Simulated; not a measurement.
```xyz
40
Lattice="5.7332 0.0000 0.0000 0.0000 5.7332 0.0000 0.0000 0.0000 47.3754" Properties=species:S:1:pos:R:3 pbc="T T T"
Cs     0.0000     0.0000     0.2497
Cl     2.8666     2.8666    -0.0244
Pb     2.8666     2.8666     3.0040
Cl     2.8666     0.0000     2.8205
Cl     0.0000     2.8666     2.8205
Cs     0.0000     0.0000     6.0922
Cl     2.8666     2.8666     5.7707
Pb     2.8666     2.8666     8.7483
Cl     2.8666     0.0000     8.5376
Cl     0.0000     2.8666     8.5376
Cs     0.0000     0.0000    11.9170
Cl     2.8666     2.8666    11.5507
Pb     2.8666     2.8666    14.5156
Cl     2.8666     0.0000    14.3133
Cl     0.0000     2.8666    14.3133
Cs     0.0000     0.0000    17.7097
Cl     2.8666     2.8666    17.3286
Pb     2.8666     2.8666    20.2911
Cl     2.8666     0.0000    20.0944
Cl     0.0000     2.8666    20.0944
Cs     0.0000     0.0000    23.4897
Cl     2.8666     2.8666    23.1053
Pb     2.8666     2.8666    26.0710
Cl     2.8666     0.0000    25.8779
Cl     0.0000     2.8666    25.8779
Cs     0.0000     0.0000    29.2445
Cl     2.8666     2.8666    28.8804
Pb     2.8666     2.8666    31.8439
Cl     2.8666     0.0000    31.6285
Cl     0.0000     2.8666    31.6285
Cs     0.0000     0.0000    35.0556
I      2.8666     2.8666    35.0100
Ge     2.8666     2.8666    38.5781
I      2.8666     0.0000    38.1265
I      0.0000     2.8666    38.1265
Cs     0.0000     0.0000    41.2746
I      2.8666     2.8666    41.3879
Ge     2.8666     2.8666    44.9039
I      2.8666     0.0000    44.5061
I      0.0000     2.8666    44.5061
```

Calculation: PBE (plane waves to 420 eV, PAW). Spin–orbit coupling is left out; it strongly lowers the empty lead p states in lead halides, so the gap with it can be much smaller. Its k-point mesh 4×4×1, Fermi–Dirac width 0.01 eV.

**Question.** This cell holds two materials in layers. Name them, and give its gap.

**Answer.** A (001) superlattice of 6 unit cells of CsPbCl3 and 2 of CsGeI3 (both in the cubic perovskite type), in-plane lattice that of CsPbCl3; the cell holds Cs8Cl18Pb6I6Ge2 (CsPbCl3 and CsGeI3 held in this type, which need not be the stable form; untilted, as the cell's symmetry holds it, where a distortion can lie lower; ending in P4mm with a mean c/a of 1.03, so no longer cubic).
strain of bulk CsGeI3 held on this lattice, in plane and along the normal: -4.26 %, then +1.72 %
PBE gap of the superlattice over the mesh and listed points off it: 0.92 eV
